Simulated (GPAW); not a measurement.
# Short convergence ladders for Fe (Im-3m, 1 atom in the cell)

```yaml
crystal:
  lattice:
    - [-1.43070, 1.43070, 1.43070]
    - [1.43070, -1.43070, 1.43070]
    - [1.43070, 1.43070, -1.43070]
  atoms:
    - { symbol: Fe, position: [0.00000, 0.00000, 0.00000], spin: 2.5 }
```
(The spins are starting values, not results.)

Base method: PBE, GPAW PAW datasets PBE (gpaw-data 1.0.1) (plane waves; GPAW).

Base settings: spinpol = true; mode = pw; ecut = 800 eV; xc = PBE; kpts = 8 8 8; mesh shift (steps) = 0 0 0; occupations.name = methfessel-paxton; occupations.width = 0.1 eV; occupations.order = 0; nbands = -5.

The count of work is k-points × plane waves × bands × iterations; it is no time. Core times come from one kind of shared machine, to one figure; runs under 30 s give none.

**The k-point mesh**

Only quantities that move along the ladder and can be compared are tabulated.

All runs start from the same ferromagnetic moment. The net moment itself shifts with the mesh, so the steps in energy and pressure include that shift.

| kpts | free energy less the last step's (meV/atom) | pressure (GPa) | net moment (μB/atom) | count of work / last |
|---|---|---|---|---|
| 3 3 3 | -40.93 | 12.19 | 2.963 | 0.018 |
| 4 4 4 | 16.78 | -8.40 | 2.000 | 0.051 |
| 5 5 5 | 45.06 | -6.53 | 2.043 | 0.062 |
| 7 7 7 | -11.30 | -3.30 | 2.301 | 0.085 |
| 8 8 8 | 10.80 | -1.35 | 2.349 | 0.18 |
| 10 10 10 | -4.86 | -5.73 | 2.141 | 0.18 |
| 12 12 12 | -2.38 | -3.79 | 2.240 | 0.42 |
| 19 19 19 | 0.00 | -4.43 | 2.213 | 1.0 |

Coarsest kpts that holds the net moment within 0.05 μB/atom: not settled: the last two steps still differ by 0.027 μB/atom, over half the tolerance, so the ladder does not show it.

**The k-point mesh at a smearing width of 0.3 eV**

In this ladder: occupations.width = 0.3 eV.

Only quantities that move along the ladder and can be compared are tabulated.

The net moment ends at 2.21 μB/atom, as it does on the finest mesh at 0.1 eV. The base run's 2.35 μB/atom comes from its coarser 8 8 8 mesh at the narrow width, not from a different magnetic state.

| kpts | free energy less the last step's (meV/atom) | pressure (GPa) | net moment (μB/atom) | count of work / last | core time / last (rough) |
|---|---|---|---|---|---|
| 6 6 6 | -22.83 | -4.46 | 2.233 | 0.018 | – |
| 8 8 8 | 9.45 | -3.40 | 2.229 | 0.045 | – |
| 12 12 12 | -0.97 | -3.94 | 2.221 | 0.10 | 0.1 |
| 18 18 18 | -0.09 | -4.16 | 2.207 | 0.34 | 0.4 |
| 26 26 26 | 0.00 | -4.11 | 2.211 | 1.0 | 1 |

Coarsest kpts that holds the pressure within 0.2 GPa of the last step, with all finer ones: 12 12 12, at 0.10 of the last step's count of work and about 0.1 of the last step's time; the step before is off by 0.72 GPa.

Coarsest kpts that holds the free energy within 2 meV/atom of the last step, with all finer ones: 12 12 12, at 0.10 of the last step's count of work and about 0.1 of the last step's time; the step before is off by 9.5 meV/atom.

Coarsest kpts that holds the net moment within 0.01 μB/atom of the last step, with all finer ones: 18 18 18, at 0.34 of the last step's count of work and about 0.4 of the last step's time; the step before is off by 0.011 μB/atom.

**The SCF threshold**

Moved along: convergence.density, convergence.eigenstates.

The mesh stays at the base's, so the ladder's end is converged at best in this setting alone.

Only quantities that move along the ladder and can be compared are tabulated.

```tsv
convergence.energy	pressure (GPa)	count of work / last
0.01 eV/electron	-1.82	0.32
0.0001 eV/electron	-1.73	0.44
1e-06 eV/electron	-1.33	0.94
1e-08 eV/electron	-1.33	1.0
```

Coarsest convergence.energy that holds the pressure within 0.1 GPa of the last step, with all finer ones: 1e-06 eV/electron; the step before is off by 0.40 GPa.

On the base run: the starting cell has typed, rounded lattice constants, without a prior relaxation at this level. Its lattice was rescaled by up to half a per cent. With one magnetic atom in the cell only a parallel order is possible.

Left out of this page: 1 run of the series failed or unconverged.
